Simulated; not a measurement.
```
LaTi12N12Si15
1.0
    8.64835    -0.00054    -0.09448
   -0.00064     8.64810    -0.11418
   -2.11185     0.41473    32.79641
Si N Ti La
60 48 48 4
Direct
  0.77172   0.48778   0.05805
  0.35971   0.71314   0.05343
  0.55160   0.10439   0.05983
  0.13377   0.29786   0.05443
  0.96215   0.91896   0.05376
  0.59609   0.64941   0.02073
  0.17500   0.88125   0.01200
  0.29993   0.14477   0.01783
  0.90227   0.33005   0.00936
  0.77230   0.07030   0.01546
  0.87397   0.20520   0.14098
  0.46691   0.41214   0.13831
  0.68474   0.80303   0.13841
  0.27894   0.00837   0.14021
  0.08025   0.61020   0.13759
  0.65957   0.30733   0.10043
  0.25793   0.50821   0.09260
  0.46780   0.89954   0.09961
  0.06299   0.10675   0.10036
  0.87269   0.70914   0.09408
  0.80105   0.50823   0.22215
  0.40192   0.70823   0.22269
  0.60037   0.10759   0.22253
  0.19991   0.30810   0.22235
  0.00121   0.90672   0.22299
  0.58846   0.60770   0.18029
  0.19033   0.80712   0.18109
  0.38837   0.21005   0.18098
  0.98908   0.41038   0.18011
  0.78883   0.00372   0.18158
  0.92495   0.21171   0.30536
  0.52358   0.40878   0.30576
  0.72490   0.80571   0.30658
  0.32522   0.00560   0.30579
  0.12522   0.60789   0.30658
  0.71262   0.30882   0.26385
  0.31177   0.50752   0.26415
  0.51375   0.90762   0.26445
  0.11320   0.10806   0.26427
  0.91283   0.70743   0.26465
  0.84084   0.50632   0.39286
  0.45677   0.70778   0.39393
  0.64997   0.10899   0.38650
  0.24579   0.31545   0.38734
  0.05367   0.90696   0.38650
  0.63444   0.60611   0.34911
  0.24673   0.80359   0.34849
  0.43442   0.20727   0.34656
  0.02904   0.41256   0.34853
  0.83957   0.01022   0.34600
  0.93919   0.14356   0.47111
  0.53864   0.33446   0.47581
  0.81304   0.88375   0.47705
  0.41328   0.07180   0.46895
  0.13293   0.57613   0.46716
  0.75013   0.29665   0.43317
  0.35846   0.50138   0.43310
  0.57998   0.91753   0.43248
  0.16166   0.10997   0.42696
  0.94625   0.72471   0.42933
  0.21402   0.60104   0.64663
  0.71489   0.60141   0.64791
  0.46443   0.85140   0.64760
  0.96348   0.85060   0.64738
  0.21402   0.10078   0.64803
  0.71448   0.10126   0.64805
  0.46579   0.35190   0.64806
  0.96454   0.35106   0.64762
  0.45075   0.60176   0.58307
  0.94392   0.60012   0.58304
  0.69351   0.85135   0.58360
  0.19410   0.85188   0.57903
  0.44921   0.10290   0.58358
  0.94393   0.10003   0.58411
  0.70057   0.35117   0.58384
  0.19431   0.34987   0.58108
  0.25151   0.60133   0.77594
  0.75158   0.60170   0.77596
  0.50124   0.85145   0.77613
  0.00098   0.85132   0.77528
  0.25171   0.10144   0.77592
  0.75179   0.10178   0.77570
  0.50173   0.35198   0.77656
  0.00172   0.35160   0.77558
  0.48322   0.60159   0.71281
  0.98308   0.60125   0.71277
  0.73305   0.85123   0.71324
  0.23308   0.85104   0.71224
  0.48327   0.10144   0.71287
  0.98306   0.10118   0.71301
  0.73368   0.35159   0.71335
  0.23350   0.35155   0.71256
  0.28349   0.60218   0.90573
  0.79020   0.60372   0.90574
  0.54004   0.85435   0.90737
  0.03293   0.85123   0.90452
  0.28471   0.09819   0.90521
  0.79210   0.10258   0.90448
  0.54062   0.35113   0.90976
  0.04092   0.35113   0.90538
  0.52029   0.60217   0.84207
  0.01950   0.60120   0.84077
  0.77008   0.85165   0.84104
  0.26863   0.85080   0.84022
  0.52139   0.10274   0.84074
  0.02018   0.10155   0.84066
  0.77122   0.35274   0.84158
  0.27042   0.35115   0.84121
  0.45729   0.60014   0.64832
  0.97123   0.60174   0.64879
  0.71369   0.85126   0.64959
  0.21515   0.84968   0.64749
  0.45876   0.10371   0.64865
  0.96911   0.09981   0.64932
  0.71295   0.35133   0.64971
  0.21878   0.35198   0.64767
  0.19096   0.60057   0.58553
  0.69981   0.60176   0.58792
  0.45825   0.85275   0.58740
  0.93172   0.85078   0.58622
  0.19030   0.09898   0.58830
  0.69901   0.10061   0.58805
  0.46740   0.35296   0.58706
  0.93768   0.34962   0.58748
  0.50278   0.60189   0.77738
  0.00120   0.60153   0.77667
  0.75259   0.85080   0.77697
  0.25052   0.85155   0.77693
  0.50308   0.10152   0.77709
  0.00123   0.10141   0.77661
  0.75385   0.35248   0.77736
  0.25036   0.35126   0.77729
  0.23174   0.60111   0.71134
  0.73364   0.60165   0.71207
  0.48458   0.85105   0.71151
  0.98070   0.85089   0.71142
  0.23227   0.10140   0.71162
  0.73335   0.10119   0.71207
  0.48465   0.35205   0.71165
  0.98171   0.35174   0.71167
  0.54204   0.60665   0.90325
  0.03506   0.60200   0.90073
  0.79613   0.85083   0.90111
  0.26478   0.85029   0.90079
  0.55284   0.10478   0.90077
  0.03396   0.10076   0.90073
  0.80255   0.35497   0.90326
  0.27541   0.34674   0.90160
  0.27731   0.60055   0.84043
  0.76320   0.59957   0.83993
  0.51537   0.85173   0.84093
  0.02149   0.85163   0.83880
  0.27695   0.10068   0.84035
  0.76637   0.10491   0.83934
  0.51919   0.35356   0.84159
  0.02116   0.35138   0.83934
  0.15519   0.88033   0.50146
  0.22534   0.30901   0.50686
  0.48394   0.90501   0.98018
  0.56283   0.33875   0.98737
```

The first 60 atoms are the substrate (Si), the rest the film (TiN-rs).

These are PBE (plane waves to 420 eV, PAW) values and carry that method's errors. Scalar-relativistic, without spin–orbit coupling; the runs are not spin-polarised; PBE gaps are too small against experiment. Its k-point mesh 3×3×1, Fermi–Dirac width 0.05 eV.

**Question.** Describe the bonding at the interfaces and give the barriers.

**Answer.** A periodic stack without vacuum, rock-salt TiN (0 0 1) on silicon (0 0 1), 2 La added to 5 surface sites at each interface (film strained to the substrate, started from cuts of the bulks and a machine-learned relaxation; slabs Si60 and N48Ti48La4, which can lie off the formulas): substrate slab Si60, film N48Ti48La4, surface cells [[-3, -1], [-1, -2]] and [[0, -2], [4, 2]], film strained by +1.8 and +1.8 %, outermost planes Si/Si and NTi/NTi as cut, which need not be the usual terminations and can put a slab off its formula.
```
Property                                                                                   Result
--------------------------------------------------------------------------------  ---------------
interface area                                                                            74.8 Å²
period                                                                                    32.77 Å
heights between the nearest atoms of the two slabs at the two interfaces          0.80 and 0.72 Å
La–Si contacts across the interfaces within 1.22 times the sum of covalent radii  26, mean 3.08 Å
hole barrier (PBE)                                                                        0.22 eV
electron barrier (PBE)                                                                    0.39 eV
```
